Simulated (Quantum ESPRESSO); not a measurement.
**Sensitivity of a calculation on GeO2 (P3_221, 9 atoms in the cell) to its settings**

```xyz
9
Lattice="5.0614 0.0000 0.0000 -2.5307 4.3833 0.0000 0.0000 0.0000 5.7679" Properties=species:S:1:pos:R:3 pbc="T T T"
Ge     1.3958     2.4176     2.8839
Ge     2.2698     0.0000     0.9613
Ge    -1.1349     1.9657     4.8065
O      0.5485     1.7319     4.2952
O      0.7566     3.9924     2.3726
O     -1.3051     3.0423     0.4500
O      1.2256     1.3410     1.4726
O      3.0792     2.6514     3.3953
O      3.2873     0.3909     5.3179
```

Base run A: Quantum ESPRESSO with LDA (PZ), PSlibrary PAW (LDA) pseudopotentials, self-consistent single point.

Its settings: ecutwfc = 55 Ry; ecutrho = 385 Ry; occupations = smearing; smearing = gauss; degauss = 0.000734986 Ry; potentials = {Ge: Ge.pz-n-kjpaw_psl.1.0.0.UPF, O: O.pz-n-kjpaw_psl.1.0.0.UPF}; K_POINTS = automatic 3 3 3 0 0 0; conv_thr = 1e-09 Ry; mixing_beta = 0.7.

The starting cell comes from a database of computed structures (which also holds hypothetical and non-ambient phases and stackings), without a prior relaxation at this level. Its lattice was rescaled by a random factor within 2.5 % of one.

ΔF is the free energy per atom less that of run A. 

Runs:
- B: nosym: default → true
- C: lattice scaled by 0.97
- D: conv_thr: 1e-09 Ry → 7.3e-10 Ry
- E: ecutrho: 385 Ry → 220 Ry
- F: nbnd: default → 25
- G: smearing: gauss → cold; degauss: 0.000734986 Ry → 0.02205 Ry
- H: diago_full_acc: default → true
- I: mixing_beta: 0.7 → 0.5; mixing_mode: default → local-TF
- J: mixing_ndim: default → 16

| run | ΔF (meV/atom) | pressure (GPa) | largest force (eV/Å) | gap on the mesh (eV) | k-points |
|---|---|---|---|---|---|
| A | 0.00 | -1.20 | 0.223 | 2.988 | 7 |
| B | 0.00 | -1.19 | 0.223 | 2.988 | 14 |
| C | 56.8 | 16.92 | 1.600 | 3.804 | 7 |
| D | 0.00 | -1.20 | 0.223 | 2.988 | 7 |
| E | -0.01 | -1.18 | 0.224 | 2.988 | 7 |
| F | 0.00 | -1.20 | 0.223 | 2.988 | 7 |
| G | 0.00 | -1.19 | 0.223 | 2.988 | 7 |
| H | 0.00 | -1.19 | 0.223 | 2.988 | 7 |
| I | 0.00 | -1.20 | 0.223 | 2.988 | 7 |
| J | 0.00 | -1.19 | 0.223 | 2.988 | 7 |

Run D against A: The free energy is nearly the same (within 1 meV/atom), the pressure stays at -1.20 GPa, the largest force stays at 0.223 eV/Å and the gap on the mesh stays at 2.988 eV.

Run C against A: The free energy goes up by 56.8 meV/atom, the pressure goes from -1.20 to 16.92 GPa, the largest force goes from 0.223 to 1.600 eV/Å and the gap on the mesh goes from 2.988 to 3.804 eV.
